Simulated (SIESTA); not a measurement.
SIESTA run on InN (zinc blende with one atom displaced, R3m, 2 atoms in the cell): self-consistent single point.

Computed with LDA PW92, numerical atomic orbitals TZDP, PseudoDojo LDA standard norm-conserving potentials (rewritten from UPF to PSML) run with SIESTA 5.4.2.

The change in words: lattice scaled by 0.98; PAO.BasisSize: DZP → TZDP. Reference geometry:
```xyz
2
Lattice="0.0000 2.4775 2.4775 2.4775 0.0000 2.4775 2.4775 2.4775 0.0000" Properties=species:S:1:pos:R:3 pbc="T T T"
In     0.0289     0.0289     0.0289
N      1.2388     1.2388     1.2388
```

Reference input (self-consistent single point, DFT, LDA PW92, numerical atomic orbitals DZP, PseudoDojo LDA standard norm-conserving potentials (rewritten from UPF to PSML)): XC.functional = LDA; XC.authors = PW92; potentials = PseudoDojo LDA standard; PAO.BasisSize = DZP; PAO.EnergyShift = 0.005 Ry; MeshCutoff = 350 Ry; kgrid.MonkhorstPack = 3 3 3; OccupationFunction = FD; ElectronicTemperature = 0.02 eV; MaxSCFIterations = 150; SCF.Mixer.Method = Pulay; SCF.Mixer.Weight = 0.1. This run's input differs from it in these lines:

```diff
@@ -12,5 +12,5 @@
 %block LatticeVectors
-     0.000000000    2.477550000    2.477550000
-     2.477550000    0.000000000    2.477550000
-     2.477550000    2.477550000    0.000000000
+     0.000000000    2.427999000    2.427999000
+     2.427999000    0.000000000    2.427999000
+     2.427999000    2.427999000    0.000000000
 %endblock LatticeVectors
@@ -18,4 +18,4 @@
 %block AtomicCoordinatesAndAtomicSpecies
-     0.054553393    0.054553393    0.054553393  1
-     2.340945480    2.340945480    2.340945480  2
+     0.053462326    0.053462326    0.053462326  1
+     2.294126570    2.294126570    2.294126570  2
 %endblock AtomicCoordinatesAndAtomicSpecies
@@ -24,3 +24,3 @@
 XC.authors                   PW92
-PAO.BasisSize                DZP
+PAO.BasisSize                TZDP
 PAO.EnergyShift              0.005 Ry
```

Output, abridged:

```
reinit: Reading from file input.fdf

reinit: System Name: InN
reinit: System Label: inn

POLgen: Polarization orbital for state 2p
Split-norm parameter is too small, (degenerate 2nd zeta):   0.150000

Stopping Program from Node:    0
Stopping Program from Node:    0
```

The program stopped before any SCF iteration, while it built the basis of nitrogen: TZDP asks for a second polarization orbital, and the split norm of 0.15 was too small to make one distinct from the first. The basis is generated for the free atom, so the scaled lattice plays no part in this.

The starting cell has typed, rounded lattice constants, without a prior relaxation at this level. Its lattice was rescaled by up to half a per cent. One atom was moved a little off its site on purpose. For this run, on top of that: lattice scaled by 0.98.
